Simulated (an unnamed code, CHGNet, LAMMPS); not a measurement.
How well does each level of theory give the formation enthalpy of CsCl-type NiAl?

Reference value: -0.640 ± 0.01 eV/atom (measured, 298 K, copied from a table, unchecked, not corrected to a static lattice; as tabulated in Wang et al. (2021), doi:10.1038/s41598-021-94550-5).

```csv
level (code),value (eV/atom),difference (eV/atom)
EAM NiAlH_jea.eam.alloy (LAMMPS),-0.520,+0.120
CHGNet 0.3.0,-0.705,-0.065
LDA (unnamed code),-0.703,-0.063
PBE (unnamed code),-0.654,-0.014
PBEsol (unnamed code),-0.670,-0.030
PBE-D4 (unnamed code),-0.689,-0.049
r²SCAN (unnamed code),-0.676,-0.036
HSE06 (unnamed code),-0.729,-0.089
PBE0 (unnamed code),-0.752,-0.112
```

Leaving aside EAM NiAlH_jea.eam.alloy (doubt noted below): Any of these levels can be the nearest once the reference is moved by up to 0.100 eV/atom (a margin picked here for doubts on the reference and the settings, and for temperature and zero-point motion) and values within 0.010 eV/atom count as equal.

The reference isn't brought to a static lattice, while the calculations are for one, so the differences are not the levels' errors alone.  EAM NiAlH_jea.eam.alloy: the potential file covers more elements than this solid holds. PBEsol: the magnetic order was assumed, not searched for or taken from measurement. HSE06, PBE0: NiAl itself was run without spin polarisation, so a magnetic state of it can have been missed; the fcc nickel it is compared with was run as a ferromagnet. Each level is taken at its own relaxed cell. Cutoffs and k meshes differ between the levels. The unnamed code's density-functional and Hartree–Fock values are scalar-relativistic unless marked +SOC, with PAW data made under PBE.

Empirical potentials (EAM NiAlH_jea.eam.alloy) are fitted to chosen data: where that held the value shown, agreement is built in, and what lay outside the fit can be far off. Machine-learned potentials (CHGNet 0.3.0) are trained on DFT data: a solid inside that data is no test of them.

Differences are worked out from the printed values.

The unnamed code is a quantum-chemistry and plane-wave program.
